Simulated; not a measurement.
Take SiC in the wurtzite structure (space group P6_3mc, No. 186; a = 3.0760 Å, c = 5.0478 Å) as the base.

Levels (PAW, earlier PAW set): PBEsol (420 eV, spin-orbit coupling left out); PBEsol+SOC (420 eV, spin-orbit coupling included).

The geometry is relaxed with PBEsol.

- PBEsol valence-band top at Γ = 0.00, 0.00, -0.11 eV
- PBEsol lowest conduction level above the VBM at special points = K 2.13 eV; M 2.66 eV; L 3.18 eV; Γ 4.73 eV
- PBEsol electron mass = 0.26 mₑ along c, 0.43 mₑ across (at K)

With PBEsol+SOC at the same geometry, the valence-band top at Γ (three highest Kramers pairs, from the VBM) changes from 0.00, 0.00, -0.11 eV to 0.00, -0.01, -0.12 eV; the lowest conduction level above the VBM at special points becomes K 2.12 eV; M 2.65 eV; L 3.17 eV; Γ 4.73 eV (PBEsol: K 2.13 eV; M 2.66 eV; L 3.18 eV; Γ 4.73 eV); the electron mass is still 0.26 mₑ along c, 0.43 mₑ across (at K).

Single points use the geometry relaxed with PBEsol. Differences between runs with and without spin-orbit coupling are approximate. The levels and masses belong to the bands next to the band gap. Effective masses come from finite differences of ±0.01 Å⁻¹. No phonon test of stability was made.
